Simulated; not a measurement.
A structure of HfS2 on ZrS2 (ZrS2 octahedral (1T); HfS2 octahedral (1T); facing atoms over hollows or bridges; layers strained to one cell) off equilibrium:

```
CELL_PARAMETERS angstrom
      3.64892     0.00000     0.00000
     -1.82446     3.16006     0.00000
      0.00000     0.00000    26.90000
ATOMIC_POSITIONS crystal
  S  0.66667 0.33333 0.33457
  Zr 0.00000 0.00000 0.38848
  S  0.33333 0.66667 0.44238
  S  0.66667 0.33333 0.55762
  Hf 0.33333 0.66667 0.61152
  S  0.00000 0.00000 0.66543
```

Method: PBE+D3(BJ) (plane waves to 420 eV, PAW). Scalar-relativistic, without spin–orbit coupling. Its k-point mesh 9×9×1, Fermi–Dirac width 0.01 eV. A dipole correction is on.

Task: What forces act on the atoms (eV/Å, in the order given)?

Result: 
```csv
atom,Fx,Fy,Fz
S1,0.000,0.000,-0.087
Zr2,0.000,0.000,0.044
S3,0.000,0.000,0.110
S4,0.000,0.000,0.086
Hf5,0.000,0.000,-0.042
S6,0.000,0.000,-0.111
```
